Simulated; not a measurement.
# Pressure series in CsPbBr3

Take CsPbBr₃ in the cubic perovskite structure (space group Pm-3m, No. 221; a = 5.9376 Å) as the base.

Cell and atoms are relaxed at each pressure.

Calculations: r2SCAN, spin-orbit coupling left out.

Notes on the quantities. enthalpy: H = E + PV relative to the base's energy.

```csv
change,band gap,enthalpy,volume per atom
base,2.03 eV,–,41.87 Å³
pressure −2 GPa,…,-0.55 eV/atom,47.58 Å³
pressure −1 GPa,…,-0.27 eV/atom,…
pressure 1.8 GPa,1.71 eV,+0.45 eV/atom,38.97 Å³
pressure 4.2 GPa,1.34 eV,+1.02 eV/atom,36.32 Å³
pressure 9 GPa,0.70 eV,+2.05 eV/atom,32.90 Å³
pressure 18 GPa,zero,+3.78 eV/atom,29.08 Å³
pressure 30 GPa,zero,+5.84 eV/atom,26.09 Å³
pressure 45 GPa,zero,+8.16 eV/atom,23.67 Å³
pressure 60 GPa,zero,+10.29 eV/atom,21.94 Å³
```

**Question.** Some entries are withheld; estimate them.

**Answer.** 
- pressure −2 GPa, band gap: 2.44 eV
- pressure −1 GPa, band gap: 2.23 eV
- pressure −1 GPa, volume per atom: 44.17 Å³

The mesh was chosen for an insulator and is coarse for the gapless case. With Pb present, leaving out spin-orbit coupling can change the band edges. Load acts through the strain it causes; cell and atoms are relaxed under it. Stability against distortions was not tested. Competing high-pressure phases were not computed. The final runs are not spin-polarised. Many cubic perovskites are stable only at high temperature; tilts and polar distortions were not tested. This is not the structure that CsPbBr3 has at room temperature and ambient pressure. The zero or small gap of CsPbBr3 under pressure 18 GPa, CsPbBr3 under pressure 30 GPa, CsPbBr3 under pressure 45 GPa and CsPbBr3 under pressure 60 GPa can change with the level of theory.
